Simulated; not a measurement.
Base system: PbTe in the rock salt structure (space group Fm-3m, No. 225).

```yaml
crystal:
  lattice:
    - [0.00000, 3.22099, 3.22099]
    - [3.22099, 0.00000, 3.22099]
    - [3.22099, 3.22099, 0.00000]
  atoms:
    - { symbol: Te, position: [0.00000, 0.00000, 0.00000] }
    - { symbol: Pb, position: [0.50000, 0.50000, 0.50000] }
```

Levels (PAW): PBEsol (420 eV, no spin-orbit coupling); r2SCAN (500 eV, no spin-orbit coupling); HSE06 (420 eV, no spin-orbit coupling).

One geometry, relaxed with PBEsol, under each level:

```json
[
 {"level": "PBEsol", "band gap": "0.65 eV", "lowest conduction level above the VBM at special points": "L 0.65 eV; W 1.63 eV; X 3.17 eV; K 3.55 eV", "electron mass": "0.26 mₑ along k, 0.098 mₑ across (at L)", "hole mass": "0.38 mₑ along k, 0.073 mₑ across (at L)", "pressure": "0.01 GPa"},
 {"level": "r2SCAN", "band gap": "1.00 eV", "lowest conduction level above the VBM at special points": "L 1.00 eV; W 1.87 eV; X 3.53 eV; K 3.86 eV", "electron mass": "0.32 mₑ along k, 0.12 mₑ across (at L)", "hole mass": "0.51 mₑ along k, 0.074 mₑ across (at L)", "pressure": "1.98 GPa"},
 {"level": "HSE06", "band gap": "1.09 eV", "lowest conduction level above the VBM at special points": "L 1.09 eV; W 2.08 eV; X 3.64 eV; Γ 4.74 eV", "electron mass": "–", "hole mass": "–", "pressure": "–"}
]
```

Single points use the geometry relaxed with PBEsol. Their cutoffs differ, which shifts pressures a little. HSE06 gaps are upper bounds (no full band path). With Pb and Te present, leaving out spin-orbit coupling can change the band edges. Effective masses come from finite differences of ±0.01 Å⁻¹. Along k means along the line from Γ to the band edge. Stability against distortions was not tested.
